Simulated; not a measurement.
## Pressure series in PbTiO3

The parent structure is PbTiO$_{3}$ (space group P4mm, No. 99; a = 3.839 Å, c = 4.781 Å).

Cell and atoms are relaxed at each pressure.

Level of theory: PBE, PAW, cutoff 420 eV, no SOC.

| pressure (GPa) | band gap (eV) |
|---|---|
| -2 | 2.08 |
| -1 | 2.02 |
| 0 | 1.97 |
| 3 | ? |
| 7 | 1.70 |

Fit E_g = E₀ + αP + βP² to the rows shown and predict the withheld row.

Least squares on the printed values gives E₀ = 1.97 eV, α = -51.4 meV/GPa, β = 1.9 meV/GPa² (largest residual 0.00 eV); this predicts 1.83 eV, and the run gives 1.83 eV, in agreement.

Spin-orbit coupling, missing from the scalar runs, can matter with Pb. Load acts through the strain it causes; cell and atoms are relaxed under it. Whether these cells are dynamically stable was not tested. Competing high-pressure phases were not computed. The final runs are not spin-polarised.
